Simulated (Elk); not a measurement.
Elk run on ScIr (Pm-3m, 2 atoms in the cell): self-consistent single point.

Method of the run: PBEsol, all-electron FP-LAPW, Elk's shipped species files, APW+lo basis with extra local orbitals (Elk 10.2.4).

```xyz
2
Lattice="3.2060 0.0000 0.0000 0.0000 3.2060 0.0000 0.0000 0.0000 3.2060" Properties=species:S:1:pos:R:3 pbc="T T T"
Sc     1.6030     1.6030     1.6030
Ir     0.0000     0.0000     0.0000
```

Reference input (self-consistent single point, DFT, PBEsol, all-electron FP-LAPW, Elk's shipped species files, APW+lo basis with extra local orbitals): xctype = 22; rgkmax = 8; stype = 0; swidth = 0.00734986 Ha; ngridk = 7 7 7; gmaxvr = 14 1/bohr; nxlo = 2; lorbcnd = true; rmtscf = 0.95; lmaxi = 3; maxscl = 100. This run's input differs from it in these lines:

```diff
@@ -30,2 +30,8 @@
 
+epspot
+  3.7e-10
+
+epsengy
+  3.7e-08
+
 maxscl
```

Output (repeated stretches shortened):

```
│ Self-consistent loop started │
│ Loop number : 1 │
 total energy                :     -18620.5061705
│ Loop number : 2 │
 total energy                :     -18620.6051801
RMS change in Kohn-Sham potential (target) :   0.1768583861     (  0.3700000000E-09)
Absolute change in total energy (target)   :   0.9900956230E-01 (  0.3700000000E-07)
│ Loop number : 3 │
 total energy                :     -18620.5721771
RMS change in Kohn-Sham potential (target) :   0.1704918361     (  0.3700000000E-09)
Absolute change in total energy (target)   :   0.8250622890E-02 (  0.3700000000E-07)
│ Loop number : 4 │
   [... lines left out ...]
Absolute change in total energy (target)   :   0.8656206774E-07 (  0.3700000000E-07)
│ Loop number : 98 │
 total energy                :     -18616.5987033
RMS change in Kohn-Sham potential (target) :   0.2736026763E-08 (  0.3700000000E-09)
Absolute change in total energy (target)   :   0.2241868060E-06 (  0.3700000000E-07)
│ Loop number : 99 │
 total energy                :     -18616.5987032
RMS change in Kohn-Sham potential (target) :   0.2487171314E-08 (  0.3700000000E-09)
Absolute change in total energy (target)   :   0.7769995136E-07 (  0.3700000000E-07)
│ Loop number : 100 │
Reached self-consistent loops maximum

Energies :
 Fermi                       :     0.378600347245
 total energy                :     -18616.5987030

Density of states at Fermi energy :   0.2304788776
 (states/Hartree/unit cell)

Estimated indirect band gap :   0.2804401261E-01
 from k-point     10 to k-point      4
Estimated direct band gap   :   0.5507138054E-01
 at k-point      4

Charges :
 core                        :    58.00000000
 valence                     :    40.00000000
 interstitial                :    2.909104791
 muffin-tins (core leakage)
  species :    1 (Sc)
   atom    1                 :    19.04604293     (  0.1199782318E-07)
  species :    2 (Ir)
   atom    1                 :    76.04485228     (  0.5133092074E-03)
 total in muffin-tins        :    95.09089521
 total calculated charge     :    98.00161543
 total charge                :    98.00000000
 error                       :   0.1615434998E-02

│ Self-consistent loop stopped │
```

The run ended unconverged after 100 iterations. The printed band gaps are only spacings between levels on the 7 × 7 × 7 mesh, which misses the zone-boundary points X, M and R, so they don't show that ScIr is a semiconductor.

The starting cell comes from a database of published, mostly measured structures (it also holds non-ambient and calculated ones), without a prior relaxation at this level. Spin-orbit coupling is off. Values depend on the basis (sphere radii, cutoffs, local orbitals), which need not be converged.

Cost on one core of a shared machine: roughly 80 s.
